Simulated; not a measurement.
Take Bi2Te3 in the Bi2Te3 type structure (space group R-3m, No. 166; a = 4.395 Å, c = 31.384 Å (hexagonal axes)) as the base.

The values are results of r2SCAN+rVV10 (plane waves to 500 eV, PAW, without spin-orbit coupling), not measurements.

Base values:

The band gap is 0.68 eV. The valence-band top at Γ is 0.00, -0.85, -0.85 eV and the gap character is direct at Γ. The shortest interatomic distance is 3.061 Å.

It is then changed as follows: every Bi is replaced by Sb; the structure is relaxed again.

**Question.** Estimate the effect on the band gap.

**Answer.** The band gap falls by 0.401 eV (0.68 eV → 0.27 eV).

**Question.** What happens to the valence-band top at Γ?

**Answer.** The valence-band top at Γ (three highest levels, from the VBM) changes from 0.00, -0.85, -0.85 eV to 0.00, -1.36, -1.36 eV.

**Question.** Estimate the effect on the gap character.

**Answer.** The gap character remains direct at Γ.

**Question.** What happens to the shortest interatomic distance?

**Answer.** The shortest interatomic distance drops by 0.060 Å to 3.001 Å.

With Bi, Sb and Te present, leaving out spin-orbit coupling can change the band edges. No phonon test of stability was made. A zero or small gap of Sb2Te3 can be the functional's error rather than a property of the material.

The program is an electronic-structure code.
